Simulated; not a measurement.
Start of a relaxation of a free zigzag chain of Mg atoms:

```
CELL_PARAMETERS angstrom
     13.00000     0.00000     0.00000
      0.00000    11.00000     0.00000
      0.00000     0.00000     5.10000
ATOMIC_POSITIONS crystal
  Mg 0.43654 0.50000 0.00000
  Mg 0.56346 0.50000 0.50000
```

Calculation: PBE (plane waves to 420 eV, PAW). Mesh 1×1×60. No spin polarisation, so a magnetic state wasn't tested. It repeats along c; a and b span vacuum. A hypothetical model. Fermi–Dirac width 0.02 eV. Atoms and the period are free.

Task: What does it relax into, and how much energy is released?

Result: The free energy falls by 0.645 eV a period.

```
CELL_PARAMETERS angstrom
     13.00000     0.00000     0.00000
      0.00000    11.00000     0.00000
      0.00000     0.00000     3.02583
ATOMIC_POSITIONS crystal
  Mg 0.39693 0.50000 0.00000
  Mg 0.60307 0.50000 0.50000
```
